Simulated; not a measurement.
The reference is Se (space group P3_121, No. 152; a = 4.506 Å, c = 4.991 Å; made of chains). Axes: x lies along a and z along c of the hexagonal cell.

Computed with r2SCAN, scalar-relativistic without spin-orbit coupling.

Strains are applied to the cell and any free atomic positions relax; under biaxial strain the out-of-plane vector relaxes too.

One change was made to it. Results:

| quantity | base | after |
|---|---|---|
| smallest direct gap | 1.54 eV | 1.33 eV |
| electron mass | 0.18 mₑ along c, 0.43 mₑ across (at H) | 0.17 mₑ along c, 0.51 mₑ across (at H) |
| band gap | 1.33 eV | 1.15 eV |
| pressure (mean of the normal stresses, compression positive) | 0.00 GPa | -1.34 GPa |

**Question.** Which change produced these results?
(A) tensor shear ε_xy = −0.41 %
(B) biaxial strain +3.40 %, plane normal [001], relaxed out of plane
(C) isotropic strain +2.86 %

**Answer.** C, isotropic strain +2.86 %. For comparison, the band gap under biaxial strain +3.40 %, plane normal [001], relaxed out of plane, is 1.54 eV.

Effective masses come from finite differences of ±0.01 Å⁻¹. Whether these cells are dynamically stable was not tested. No dispersion term is included, though the crystal is made of layers, chains or molecules, so its spacings can come out too wide.
